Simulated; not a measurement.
**Sensitivity of a calculation on a (001) slab of Tl (cut from a parent of space group no. 194; 4 atoms in the cell) to its settings**

```yaml
crystal:
  lattice:
    - [3.50864, 0.00000, 0.00000]
    - [-1.75432, 3.03857, 0.00000]
    - [0.00000, 0.00000, 22.44920]
  atoms:
    - { symbol: Tl, position: [0.99018, 0.00322, 0.68762] }
    - { symbol: Tl, position: [0.00881, 0.00605, 0.43778] }
    - { symbol: Tl, position: [0.33682, 0.66455, 0.31168] }
    - { symbol: Tl, position: [0.66419, 0.32617, 0.56292] }
```

Base run A: PBE, PAW files, self-consistent single point.

Its settings: kpoints.mp_grid.grid = 7 7 1; hamiltonian.xc = pbe; hamiltonian.pseudopotentials = {kind: paw} (the program's default PAW files); scf.occupations.method = cold; scf.occupations.width = 0.2 eV.

The starting cell comes from a database of computed structures (which also holds hypothetical and non-ambient phases and stackings), without a prior relaxation at this level. The slab is cut from that crystal, and its faces are unrelaxed. Its four layers are stacked ABAC, unlike those of ordinary hcp thallium (ABAB). Its atoms were displaced at random. Spin-orbit coupling is off.

ΔF is the free energy per atom less that of run A. A dash stands where there is no value to compare (another energy zero or no entropy term, no result, no spin, no clean gap, or a mesh too coarse for one). Absolute energies have different zeros for different potentials, functionals, Hubbard and dispersion terms and are not compared across them.

| run | change | ΔF (meV/atom) | largest force (eV/Å) | k-points | valence electrons |
|---|---|---|---|---|---|
| A | base | 0.00 | 0.163 | 25 | 52 |
| B | kpoints.mp_grid.grid: 7 7 1 → 26 26 1 | 1.36 | 0.114 | 340 | 52 |
| C | hamiltonian.xc: pbe → lda [LDA (PW92), on PAW files made with PBE] | – | 0.351 | 25 | 52 |
| D | kpoints.mp_grid.shift: default → 0.5 0.5 0 | 4.9 | 0.128 | 25 | 52 |
| E | 3 x 1 x 1 supercell, mesh divided and rounded up; kpoints.mp_grid.grid: 7 7 1 → 3 7 1 | 1.52 | 0.091 | 11 | 156 |
| F | scf.occupations.width: 0.2 eV → 0.8 eV | 0.37 | 0.094 | 25 | 52 |
| G | scf.occupations.method: cold → gaussian; scf.occupations.width: 0.2 eV → 0.3 eV | -14.8 | 0.108 | 25 | 52 |
| H | vacuum of 12 angstrom (first run: 14 Å); efield.axis: default → 3; efield.dipole_correction: default → true | -0.02 | 0.163 | 25 | 52 |
| I | scf.mixing.preconditioner: default (the program chose LDOS) → kerker_dos | 0.00 | 0.163 | 25 | 52 |
| J | basis.precision: default → f64 | 0.00 | 0.163 | 25 | 52 |
| K | scf.mixing.algorithm: default (the program chose MSR1) → anderson; scf.mixing.ndim: default → 20 | 0.00 | 0.163 | 25 | 52 |

Run G against A: The free energy falls by 14.8 meV/atom and the largest force goes from 0.163 to 0.108 eV/Å. The denser mesh of run B alone changes the force about as much, so this change in force can't be put down to the smearing itself: the 7 7 1 mesh is too coarse for that.

Run B against A: The free energy rises by 1.4 meV/atom and the largest force goes from 0.163 to 0.114 eV/Å.

Keys are those of the program.
